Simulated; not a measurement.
The starting structures come from a database of crystals and need not be the phases stable at ambient conditions.

Tunnelling through a barrier is set by its complex band structure: the current falls as exp(−2κd) with the smallest κ.

Here is the system:

```
LiNbO3
1.0
    5.26944     0.00000     0.00000
   -2.63472     4.56347     0.00000
    2.63472     1.52116     4.63437
Li Nb O
2 2 6
Direct
  0.50000   0.75000   0.75000
  0.50000   0.25000   0.25000
  0.00000   0.50000   0.50000
  0.00000   0.00000   0.00000
  0.50000   0.62963   0.25000
  0.50000   0.37037   0.75000
  0.12036   0.87037   0.25000
  0.87964   0.12964   0.75000
  0.87964   0.25000   0.25000
  0.12037   0.75000   0.75000
```

This is the centrosymmetric paraelectric structure (R-3c), with Li in the oxygen planes, not the ferroelectric R3c phase found at room temperature. The cell is taken as given; by PBEsol it stands under a pressure of -10.2 GPa.

Transport runs along the normal of the first two printed cell vectors, the (001) plane of the conventional cell.

The gap is the functional's own. No spin-orbit coupling. Mid-gap values are those at the computed energy nearest the middle.

**Question.** Give the band gap and the smallest decay constant κ at mid-gap that PBEsol yields.

**Answer.** Gap 2.39 eV on a 8×8×8 mesh; κ = 0.267 1/Å, at (0.500, 0.000) of the in-plane reciprocal vectors. At the zone centre the slowest state has κ = 0.28 1/Å.
